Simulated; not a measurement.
NbAgO₃ (Pm-3m), PBEsol, rigid bands: N_c = 4.83e19 cm⁻³ at 300 K and an electron conductivity mass of 0.404 mₑ.

Q: For 1e17 electrons per cm³ at 300 K, place the Fermi level, estimate the Seebeck coefficient of a parabolic band with constant τ, and give mobility and conductivity for τ = 20 fs.

A: The level lies k_BT ln(N_c/n) = 0.160 eV below the conduction-band minimum. S ≈ −(k_B/e)[ln(N_c/n) + 5/2] = -748 μV/K, against -751 μV/K from the full bands (mean over directions). μ = eτ/m = 87.1 cm²/(V·s) and σ = neμ = 1.40 S/cm. τ is assumed, not computed.

Band transport and this doping are assumed; polarons and phonon drag are left out. Spin-orbit coupling is left out.

The cubic perovskite is the high-temperature phase of AgNbO₃. At 300 K the real crystal is orthorhombic, with tilted octahedra, so these values are for the ideal cubic structure.
